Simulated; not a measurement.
Starting structure for a constructed model of the (0001) surface of hcp Ru, a layer of Ga in place of the third plane (bottom of the slab: a bare face, its two planes held).

```xyz
6
Lattice="2.7214 0.0000 0.0000 -1.3607 2.3568 0.0000 0.0000 0.0000 26.5000" Properties=species:S:1:pos:R:3 pbc="T T T"
Ru     1.3607     0.7856     8.0277
Ru     0.0000     1.5712    10.1742
Ru     1.3607     0.7856    12.3207
Ga     0.0000     1.5712    14.3233
Ru     1.3607     0.7856    16.3258
Ru     0.0000     1.5712    18.4723
```

All values below come from PBE (plane waves to 420 eV, PAW).

Model: 6-atom slab, 10.4 Å thick at the start with caps and adatoms (thin: gaps and levels are the slab's own), 16x16x1 mesh, Fermi-Dirac 0.1 eV, dipole correction, 2 atoms held, the rest relaxed; held to the start's symmetry, so lower structures may exist; no spin, no spin-orbit, no U. Held atoms (counted from 1): 1, 2.

### Question
Which atoms move most when this structure relaxes, how far, and what energy is gained?

### Answer
the energy falls by 0.17 eV. In PBE it is, or lies within 0.01 eV a 1x1 cell of, the lowest of the 2 structures of its composition computed so far; subsurface sites and larger cells were not tried. Moves over a fifth of the largest (Å, atoms counted from 1):

```csv
atom,Δx,Δy,Δz
Ru5,0.00,0.00,0.25
Ru6,0.00,0.00,0.16
Ga4,0.00,0.00,0.10
```

Path of the relaxation:

```tsv
step	E − E_final (eV)	largest force component (eV/Å)
1	0.173	1.752
2	0.017	0.502
3	0.000	0.063
4	0.000	0.003
```
